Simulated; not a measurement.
**(Hf,Ce)O2: Ce$_{3}$Hf$_{5}$O$_{16}$**

A 24-atom cell of (Hf,Ce)O2 started in the monoclinic (baddeleyite) structure, site fractions Hf 0.625, Ce 0.375, short-range order -0.30 among the nearest mixed sites of the first mixed sublattice (0 is random, a negative value favours unlike neighbours), space group P1 at the end.

Level of theory: PBE (plane waves to 420 eV, PAW). No spin–orbit coupling; the runs are not spin-polarised; PBE gaps are too small against experiment; cerium has no Hubbard term. Its k-point mesh 2×4×4, Fermi–Dirac width 0.01 eV.

- volume per atom: 12.90 Å³
- Hf–O bonds (within 1.22 times the sum of covalent radii): 2.184 Å on average, from 2.045 to 2.377 (35)
- Ce–O bonds (within 1.22 times the sum of covalent radii): 2.304 Å on average, from 2.135 to 2.468 (21)
- PBE gap over the mesh and listed points off it: 1.89 eV

```
CELL_PARAMETERS angstrom
     10.54830    -0.03365    -1.59884
     -0.01564     5.34694     0.01007
      0.00040     0.01036     5.48962
ATOMIC_POSITIONS crystal
  Hf 0.13782 0.45415 0.70832
  Hf 0.63925 0.46675 0.71169
  Ce 0.36206 0.53154 0.28919
  Hf 0.86649 0.53076 0.29556
  Hf 0.35659 0.96026 0.78496
  Ce 0.87095 0.96276 0.78591
  Hf 0.13610 0.03520 0.21454
  Ce 0.63474 0.03378 0.20320
  O  0.03912 0.19185 0.87970
  O  0.52374 0.20006 0.83939
  O  0.45157 0.85156 0.13248
  O  0.97577 0.80429 0.15561
  O  0.47523 0.70219 0.65664
  O  0.97458 0.65706 0.63479
  O  0.02904 0.29699 0.36598
  O  0.54088 0.34810 0.36457
  O  0.21823 0.74055 0.95729
  O  0.72845 0.73227 0.97963
  O  0.26883 0.23755 0.01466
  O  0.77392 0.27056 0.01917
  O  0.26545 0.23387 0.52608
  O  0.77387 0.25949 0.52358
  O  0.22351 0.75994 0.48005
  O  0.73382 0.73847 0.47701
```
